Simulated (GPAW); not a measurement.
A working GPAW input for ZnAl2O4 (Fd-3m, 14 atoms in the cell) (DFT PBE, plane waves, GPAW PAW datasets PBE (gpaw-data 1.0.1)):

```python
from ase import Atoms
from ase.units import GPa
from gpaw import GPAW

atoms = Atoms(['Al', 'Al', 'Al', 'Al', 'Zn', 'Zn', 'O', 'O', 'O', 'O', 'O', 'O', 'O', 'O'],
              cell=[[0.000000, 4.087472, 4.087472],
                    [4.087472, 0.000000, 4.087472],
                    [4.087472, 4.087472, 0.000000]],
              scaled_positions=[[0.625000, 0.125000, 0.625000],
                                [0.125000, 0.625000, 0.625000],
                                [0.625000, 0.625000, 0.125000],
                                [0.625000, 0.625000, 0.625000],
                                [0.000000, 0.000000, 0.000000],
                                [0.250000, 0.250000, 0.250000],
                                [0.389000, 0.833000, 0.389000],
                                [0.417000, 0.861000, 0.861000],
                                [0.389000, 0.389000, 0.833000],
                                [0.861000, 0.417000, 0.861000],
                                [0.389000, 0.389000, 0.389000],
                                [0.861000, 0.861000, 0.861000],
                                [0.833000, 0.389000, 0.389000],
                                [0.861000, 0.861000, 0.417000]],
              pbc=True)

calc = GPAW(mode={'name': 'pw', 'ecut': 950},
            xc='PBE',
            kpts=(7, 7, 7),
            occupations={'name': 'methfessel-paxton', 'width': 0.02, 'order': 0},
            nbands=-4,
            convergence={'density': 1e-05, 'energy': 1e-05, 'bands': -2},
            symmetry={'symmorphic': False, 'tolerance': 0.0005},
            maxiter=120,
            txt='-')

atoms.calc = calc

energy = atoms.get_potential_energy()
print('Energy (eV):', round(energy, 6))
forces = atoms.get_forces()
print('Forces (eV/Ang):')
print(forces.round(5))
stress = atoms.get_stress()
print('Stress (GPa, Voigt):', (stress / GPa).round(4))
```

The run converged in 22 iterations: free energy E − TS (from the program's reference atoms) -95.1634 eV; top of the valence band (on the code's own zero) 5.02 eV; gap on the k-point mesh 3.85 eV; largest force (vector length) 0.045 eV/Å. Each of these slips is then made, one at a time:

(1)
```diff
+            setups={'Zn': 'hard'},
```

(2)
```diff
-calc = GPAW(mode={'name': 'pw', 'ecut': 950},
+calc = GPAW(mode={'name': 'pw', 'ecut': 20},
```

Problem. How does each altered input end?

Solution. 
(1) A potential or basis that cannot be found. The program stopped before any SCF iteration, with the message: FileNotFoundError: Could not find required PAW dataset file "Zn.hard.PBE"..

(2) An energy in the wrong unit. The program stopped with an error, with the message: numpy.linalg.LinAlgError: Internal potrf return info = [32] for slices [0]..

The starting cell has typed, rounded lattice constants, without a prior relaxation at this level. Its lattice was rescaled by a random factor within 2.5 % of one.

Left out of this page: 3 runs of the series outside the window shown, repeating another row's setting, or not comparable.
